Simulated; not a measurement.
**SiC, response to strain**

Take SiC in the wurtzite structure (space group P6_3mc, No. 186; a = 3.092 Å, c = 5.074 Å) as the base. Axes: x lies along a and z along c of the hexagonal cell.

Strains are applied to the cell and any free atomic positions relax.

Level of theory: PBE, without spin-orbit coupling.

Notes on the quantities. energy relative to the base: free energy F.

| change | band gap | electron mass | energy relative to the base |
|---|---|---|---|
| base | 2.31 eV | 0.27 mₑ along c, 0.44 mₑ across (at K) | 0 meV/atom |
| uniaxial strain ε_zz = +0.60 % | 2.28 eV | 0.27 mₑ along z, 0.44 mₑ across (at K) | +0.6 meV/atom |
| uniaxial strain ε_zz = +1.20 % | 2.25 eV | 0.27 mₑ along z, 0.44 mₑ across (at K) | +2.5 meV/atom |
| uniaxial strain ε_zz = +1.80 % | 2.22 eV | 0.26 mₑ along z, 0.42 mₑ across (at K) | +5.5 meV/atom |
| uniaxial strain ε_zz = +2.40 % | 2.19 eV | 0.27 mₑ along z, 0.44 mₑ across (at K) | +9.7 meV/atom |
| uniaxial strain ε_zz = +3.00 % | 2.17 eV | 0.28 mₑ along z, 0.44 mₑ across (at K) | +15 meV/atom |

Masses are band curvatures over ±0.01 Å⁻¹ around the edge. Their small changes along the series, such as the dip at +1.80 %, are numerical scatter and not an effect of strain. Stability against distortions was not tested.
